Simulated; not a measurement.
Surface energy of the (210) surface of litharge SnO in its 1x1 cell (cut with top plane O + Sn, bottom plane O + Sn), outermost plane spacing 0.86 Å in the ideal cut, worked from total energies, which count from the potentials' own zero.

All values below come from PBE with D3(BJ) dispersion (plane waves to 420 eV, PAW).

Model: 28-atom slab, O14Sn14, 11.1 Å thick at the start, 6x3x1 mesh, Fermi-Dirac 0.025 eV, dipole correction, all atoms relaxed; symmetry of the start imposed; no spin, no spin-orbit, no U.

```
quantity                                                value
---------------------------------------------  --------------
slab, O14Sn14                                  -92286.0127 eV
bulk cell, O2Sn2, on the slab's in-plane mesh  -13184.3093 eV
area of one face                                    40.826 Å²
```

Question: What surface energy follows, as the mean over the slab's two faces?

Answer: the slab holds N = 7 bulk cells, so E(slab) − N·E(bulk) = 4.152 eV. Divided by 2A = 81.65 Å² this is 50.9 meV/Å², and with 1 eV/Å² = 16.02 J/m², γ = 0.81 J/m².
